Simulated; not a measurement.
**Worked sum: formation energy of InAs (Imm2) from the elements**

Subject: the formation energy of InAs (Imm2) from the elements. Reaction: As (R-3m) + In (I4/mmm) → InAs (Imm2). Negative: the products are lower in energy. The value is per atom of the solid.

InAs (Imm2), 4 atoms in the cell, is zincblende InAs under an orthorhombic strain, not a phase of its own: lattice held at the given values. Conventional cell: a = 4.062 Å, b = 4.517 Å, c = 5.745 Å, α = β = γ = 90.00°.

The program with PAW potentials; structures come from PBE+D3(BJ) relaxations, nuclei static, no net charge. The program runs with its default PAW set. Other levels take these structures. The lattices are those relaxed with PBE+D3(BJ) or held as stated, so at other levels the solids can be strained, which adds to the spread. A dispersion term (D3(BJ), or D4 for r2SCAN) was computed beside these levels and is taken off wherever the name lacks it. Spin-orbit coupling is left out.

Total energies of the cells in eV, at zero smearing width. They compare only within one column; the weights balance every element.

```tsv
cell	atoms	weight	r2SCAN	RPBE
InAs (Imm2)	4	+1	-20954.06039	-20937.03037
As (R-3m)	2	−1	-9729.09520	-9723.88563
In (I4/mmm)	1	−2	-5611.81799	-5606.24159
```

r2SCAN: (-20954.06039) − (-9729.09520) − 2 × (-5611.81799) = -1.329 eV; dividing by 4 atoms gives -0.33 eV/atom.

RPBE: (-20937.03037) − (-9723.88563) − 2 × (-5606.24159) = -0.662 eV; dividing by 4 atoms gives -0.17 eV/atom.

What follows from the r2SCAN value: A formula unit of InAs has 2 atoms, so it forms with -0.3323 × 2 = -0.665 eV, or -64.2 kJ/mol at 96.485 kJ/mol per eV.
